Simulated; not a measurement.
The reference is As in the A7 type structure (space group R-3m, No. 166; layered).

```
As
1.0
    1.88053     1.08572     3.57784
   -1.88053     1.08572     3.57784
    0.00000    -2.17144     3.57784
As
2
Direct
  0.22600   0.22600   0.22600
  0.77400   0.77400   0.77400
```

Computed with DFT with r2SCAN+rVV10, PAW potentials and a 500 eV plane-wave cutoff, no spin-orbit coupling.

Base values:

The density is 5.68 g/cm³.

Modification: every As is replaced by Ga; the structure is relaxed again.

How does this affect the density?

The density grows by 0.69 g/cm³ (5.68 g/cm³ → 6.37 g/cm³).

Stability against distortions was not tested. Ga changed shape or symmetry markedly on relaxing and may have left the parent's structure type. This is not the structure that Ga has at room temperature and ambient pressure.
